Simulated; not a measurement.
**SiC, response to strain**

Start from SiC in the zinc blende structure (space group F-43m, No. 216; a = 4.329 Å). Axes: x, y, z lie along the cube axes.

Strains are applied to the cell and any free atomic positions relax; under biaxial strain the out-of-plane vector relaxes too.

The values are results of LDA/PAW, no spin-orbit coupling, not measurements.

Candidates:
(a) biaxial strain −0.50 %, plane normal [001], relaxed out of plane
(b) biaxial strain +2.50 %, plane normal [001], relaxed out of plane
(c) biaxial strain +1.00 %, plane normal [001], relaxed out of plane
(d) biaxial strain −2.00 %, plane normal [001], relaxed out of plane

Notes on the quantities. energy relative to the base: free energy F.

Order them by energy relative to the base, lowest first.

(a) biaxial strain −0.50 %, plane normal [001], relaxed out of plane (+0.7 meV/atom), (c) biaxial strain +1.00 %, plane normal [001], relaxed out of plane (+2.8 meV/atom), (d) biaxial strain −2.00 %, plane normal [001], relaxed out of plane (+12 meV/atom), (b) biaxial strain +2.50 %, plane normal [001], relaxed out of plane (+17 meV/atom)

Whether these cells are dynamically stable was not tested.
